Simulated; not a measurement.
Start from Ti in the hcp (Mg type) structure (space group P6_3/mmc, No. 194; relaxed with 0.1 eV smearing).

```
CELL_PARAMETERS angstrom
      2.93674     0.00000     0.00000
     -1.46837     2.54330     0.00000
      0.00000     0.00000     4.64097
ATOMIC_POSITIONS crystal
  Ti 0.33333 0.66667 0.75000
  Ti 0.66667 0.33333 0.25000
```

Cartesian axes are those of the cell as printed.

Calculations: r2SCAN/PAW, no spin-orbit coupling, earlier PAW set.

Strains are applied to the cell and any free atomic positions relax; under biaxial strain the out-of-plane vector relaxes too.

One change was made to it. Results:

| quantity | base | after |
|---|---|---|
| pressure (mean of the normal stresses, compression positive) | 0.0 GPa | 1.8 GPa |
| volume per atom | 17.33 Å³ | 17.07 Å³ |

Q: Which change produced these results?
A) uniaxial strain ε_zz = −1.03 %
B) isotropic strain +4.31 %
C) tensor shear ε_yz = −1.83 %
D) biaxial strain −1.23 %, plane normal [001], relaxed out of plane
E) isotropic strain +2.37 %

A: D, biaxial strain −1.23 %, plane normal [001], relaxed out of plane. For comparison, the pressure in the other runs: isotropic strain +2.37 % gives -7.2 GPa; isotropic strain +4.31 % gives -11.8 GPa; tensor shear ε_yz = −1.83 % gives 0.0 GPa; uniaxial strain ε_zz = −1.03 % gives 1.2 GPa.

Whether these cells are dynamically stable was not tested. The final runs are not spin-polarised.
